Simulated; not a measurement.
The parent structure is Li₂Se in the anti-fluorite structure (space group Fm-3m, No. 225; a = 6.006 Å). Axes: x, y, z lie along the cube axes.

Computed with PBE (plane waves to 420 eV, PAW, no spin-orbit coupling).

Before the change:

- Electron mass = 0.63 mₑ along k, 0.32 mₑ across (at X)
- Band gap = 2.98 eV

Perturbation: biaxial strain +1.67 %, plane normal [111], relaxed out of plane (Cartesian); in-plane vectors clamped, the third vector and the atoms free.

Q: What happens to the energy relative to the base?

A: The energy rises by 2.4 meV/atom.

Q: Predict the new electron mass.

A: The electron mass becomes 0.64 mₑ along k, 0.32 mₑ across (at X) (base: 0.63 mₑ along k, 0.32 mₑ across (at X)).

Q: Estimate the effect on the band gap.

A: The band gap drops by 0.04 eV, from 2.98 eV to 2.94 eV.

Q: What happens to the ratio −ε⊥/ε∥?

A: The ratio −ε⊥/ε∥ is 0.42.

Effective masses come from finite differences of ±0.01 Å⁻¹. Along k means along the line from Γ to the band edge. Stability against distortions was not tested.

The program is a code for electronic structure.
